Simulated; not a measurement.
Surface: beta-cristobalite SiO2(100) with geminal silanols, 2x2 cell, lowest Si atoms H-capped and held; cell 10.3 x 10.3 Å; in-plane lattice constant set by hand; about 5 Å thick over the host's atoms, 20 atoms held. Method: PBE-D3(BJ) (plane waves to 420 eV, PAW). k mesh 1 x 1 x 1. The slab states were run without spin polarisation. Results hold for this slab, coverage and mesh. No zero-point or entropy terms are included. Each state was relaxed from one prepared geometry.

One HF a cell is brought to H2O placed on the surface. Relaxed result near the molecule:

```
atom   x (Å)   y (Å)  z (Å)
-----  -----  ------  -----
Si(3)  5.286   5.502  5.730
O(19)  5.754   6.767  4.802
O(42)  9.218   5.883  6.754
H(43)  8.314   5.518  6.602
O(46)  6.605  10.344  6.685
H(47)  6.425   9.680  7.381
O(48)  6.601   5.171  6.675
H(49)  6.427   5.024  7.632
O(50)  4.087   6.012  6.714
H(51)  3.144   5.729  6.607
O(v0)  5.975   7.827  8.019
H(v1)  5.106   7.545  7.649
H(v2)  6.612   7.490  7.358
F(a0)  6.265   5.632  9.353
H(a1)  6.156   6.543  9.037
```

### Question
What is the adsorption energy against the free HF and the slab before, and how much of it is dispersion?

### Answer
-0.43 eV (negative: bound); the D3 term gives -0.06 eV of it. Its closest contacts to the rest of the cell: H(a1)...O(v0) 1.65 Å, F(a0)...H(49) 1.83 Å, H(a1)...H(v2) 1.98 Å.

The cristobalite slab is an idealised model of a hydroxylated silica surface, not a relaxed bulk phase.
